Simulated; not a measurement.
Start of a relaxation of (Ru,Rh) alloy cell RhRu7 (hexagonal close-packed start), prepared with a machine-learned potential:

```xyz
16
Lattice="0.0003 -4.7377 -4.3209 -0.0003 4.7377 -4.3209 5.4687 -0.0004 4.3209" Properties=species:S:1:pos:R:3 pbc="T T T"
Ru     1.3724    -0.7837    -3.2407
Ru     5.4699     1.5884     1.0802
Rh     5.4861    -3.1598     1.0802
Rh     4.1023    -0.7935     1.0802
Ru     2.7146     1.5738    -3.2407
Ru     2.7385    -3.1558    -3.2407
Ru     1.3792     3.9413    -3.2407
Ru     4.0857    -0.7884    -3.2407
Ru     2.7220    -1.5860    -1.1164
Ru     1.3838     0.7811    -1.1125
Ru     1.3838     0.7811    -5.3688
Ru     0.0111     3.1631    -5.3395
Ru     4.0833     0.7979    -1.0834
Ru     4.0837    -3.9398    -1.0771
Ru     2.7217     3.1516    -1.0441
Ru     0.0115    -1.5745    -5.4628
```

Computed with PBE (plane waves to 420 eV, PAW). Spin–orbit coupling is left out; the runs are not spin-polarised. Its k-point mesh 6×6×6, Fermi–Dirac width 0.05 eV.

Held fixed: nothing of the cell; free forces relaxed under 0.03 eV/Å.

What does it relax into, and how much energy is released?

The energy falls by 0.089 eV, and the end has space group Cm, which the start had and the run cannot lower.

```xyz
16
Lattice="0.0000 -4.7151 -4.3000 0.0000 4.7151 -4.3000 5.4437 0.0000 4.3000" Properties=species:S:1:pos:R:3 pbc="T T T"
Ru     1.3741    -0.7843    -3.2250
Ru     5.4462     1.5792     1.0750
Rh     5.4463    -3.1453     1.0750
Rh     4.0808    -0.7778     1.0750
Ru     2.7110     1.5651    -3.2250
Ru     2.7269    -3.1407    -3.2250
Ru     1.3563     3.9215    -3.2250
Ru     4.0801    -0.7884    -3.2250
Ru     2.7191    -1.5750    -1.0851
Ru     1.3640     0.7832    -1.0849
Ru     1.3640     0.7832    -5.3651
Ru     0.0016     3.1458    -5.3547
Ru     4.0792     0.7889    -1.0748
Ru     4.0792    -3.9262    -1.0752
Ru     2.7191     3.1401    -1.0649
Ru     0.0016    -1.5693    -5.3953
```
